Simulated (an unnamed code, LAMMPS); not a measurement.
**Σ33 (554) [1-10] symmetric tilt, annealed from start 1, in Ge (diamond structure)**

Cell 33.09 × 16.29 × 26.60 Å, Ge592, 592 atoms. Prepared with Tersoff's 1989 multicomponent potential (SiCGe.tersoff) (LAMMPS): 40 ps at 1300 K, cooling over 40 ps and minimisation with the cell free along the normal, at the potential's lattice parameter; then scaled to the PBE one. 

That structure was relaxed on with PBE, support functions at accuracy medium on the grid of 370 eV (unnamed code). Basis: localised support functions (accuracy medium) on a full density matrix. k-points: zone centre alone; occupations: Fermi-Dirac, 0.020 eV; spin polarisation not allowed. Spin-orbit coupling is left out.

Question: What does DFT change in the classical structure?

Answer: The energy falls by 7.4 meV an atom over 10 steps; atoms move by 0.138 Å root mean square, 1.03 Å at most.
```tsv
quantity	classical minimum	after DFT steps
3-fold atoms (%)	0.3	0.2
4-fold atoms (%)	96.8	98.3
5-fold atoms (%)	2.7	1.5
6-fold atoms (%)	0.2	0.0
spread of bond angles (°)	7.7	7.4
```
